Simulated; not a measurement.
We consider fluorite HgF2, described by LDA (plane waves, PAW).

Settings: plane-wave cutoff 500 eV, 10×10×10 k mesh, gaussian smearing 0.02 eV, scalar-relativistic PAW data made under PBE.

Cell (relaxed at this level):

```yaml
crystal:
  lattice:
    - [0.00000, 2.72652, 2.72652]
    - [2.72652, 0.00000, 2.72652]
    - [2.72652, 2.72652, 0.00000]
  atoms:
    - { symbol: Hg, position: [0.00000, 0.00000, 0.00000] }
    - { symbol: F, position: [0.25000, 0.25000, 0.25000] }
    - { symbol: F, position: [0.75000, 0.75000, 0.75000] }
```

Give the computed band gap.


- band gap: 0.69 eV (on the SCF k mesh)

Spin–orbit coupling is not included.

Computed values are for the static lattice.

It cost very roughly 16 core-seconds of CPU time.
